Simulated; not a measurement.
Consider the energy of one form of Re over another. The value is E(A) − E(B), in meV per atom.

A: Re (diamond, Fd-3m), 2 atoms in the cell; this is a structure built by hand that this text hasn't matched to a measured one; spin state with PBE: run without spin, k-point mesh 18×18×18 on the run's own vectors.
```
Re
1.0
    0.00000     2.82599     2.82599
    2.82599     0.00000     2.82599
    2.82599     2.82599     0.00000
Re
2
Direct
  0.00000   0.00000   0.00000
  0.25000   0.25000   0.25000
```

B: Re (hcp, P6₃/mmc), 2 atoms in the cell; spin state with PBE: run without spin, k-point mesh 24×24×14 on the run's own vectors.
```xyz
2
Lattice="2.7765 0.0000 0.0000 -1.3883 2.4045 0.0000 0.0000 0.0000 4.4807" Properties=species:S:1:pos:R:3 pbc="T T T"
Re     0.0000     1.6030     3.3605
Re     1.3883     0.8015     1.1202
```

Computed with an electronic-structure code (plane waves, PAW), the program's default PAW set, cutoff 420 eV, 500 eV for r2SCAN. The structures are at rest with PBE; other levels are single points on them. Neutral cells; Fermi-Dirac smearing of at most 0.10 eV in the solids, energies taken to zero width. The lattices are those relaxed with PBE, so at other levels the solids can be strained, which adds to the spread. A dispersion term (D3(BJ), or D4 for r2SCAN) was computed beside these levels and is taken off wherever the name lacks it. Static lattices, no vibrational contributions. Spin-orbit coupling is left out. No phonons were computed, so the higher form may be unstable once its symmetry is let go.

Predict the value from r2SCAN.

1621 meV/atom for A less B, so Re (hcp, P6₃/mmc) (B) lies lower.

List the value at the remaining levels and say how far they part.


| Method | value (meV/atom) | less r2SCAN |
|---|---|---|
| PBE | 1615 | -6 |

The levels shown span 6 meV/atom, from PBE (1615) to r2SCAN (1621).

The program is a code for electronic structure.
